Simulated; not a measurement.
**A computed series for YOF: pressure series**

The reference is YOF (space group R-3m, No. 166; a = 3.820 Å, c = 19.110 Å (hexagonal axes)).

Cell and atoms are relaxed at each pressure.

All numbers come from PBE (PAW; 420 eV plane waves; no spin-orbit coupling).

```tsv
P (GPa)	V (Å³/atom)
0.89	13.322
2.10	13.205
4.50	12.988
9.00	12.630
15.00	12.223
22.50	11.796
30.01	11.433
```

Q: Fit a third-order Birch–Murnaghan equation of state.

A: Least squares on P(V) = (3B₀/2)[(V₀/V)^(7/3) − (V₀/V)^(5/3)]·[1 + (3/4)(B₀′ − 4)((V₀/V)^(2/3) − 1)] gives V₀ = 13.41 Å³/atom, B₀ = 131 GPa and B₀′ = 4.5.

Load acts through the strain it causes; cell and atoms are relaxed under it. Stability against distortions was not tested. No other phases were tried under pressure.
